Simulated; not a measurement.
Functionals compared on CH3 on the 1x1 (100) surface of rock-salt TiC (cut with top plane C + Ti), one in a 2x2 cell, started at the site 'bridge C-Ti (span 2.2 Å)', in the program (plane waves, PAW). The structure was relaxed with PBE; the other rows are single points on it, each with its references at the same level. Cutoff 420 eV (500 eV for r2SCAN).

Host crystal: rock-salt TiC, a metal or without a clear band gap (PBE).

Model: 36-atom slab, 6.6 Å thick at the start under the adsorbate (thin: gaps and levels are the slab's own), 5x5x1 mesh, Fermi-Dirac 0.1 eV, dipole correction, 16 atoms held, the rest relaxed; no symmetry held; no spin, no spin-orbit, no U, no dispersion correction. At the end it is bonded to C + 2 Ti. In PBE it is, or lies within 0.03 eV of, the lowest of the starts that converged. These notes are the PBE run's. Adsorption energies are against CH4(g) − ½ H2(g). A negative adsorption energy means that the adsorbate is more stable on the surface than in its reference.

```csv
functional,adsorption energy (eV),work function of the top face (eV),change of the work function (eV),rough cost of the single point
PBE,0.49,3.42,-1.03,–
RPBE,?,?,?,around 4 core-minutes (rough)
r2SCAN,0.38,3.42,-1.10,around 8 core-minutes (rough)
```

Problem. Complete the blanks.

Solution. 
- RPBE, adsorption energy (eV): 0.79
- RPBE, work function of the top face (eV): 3.29
- RPBE, change of the work function (eV): -1.00

The program is an electronic-structure code.
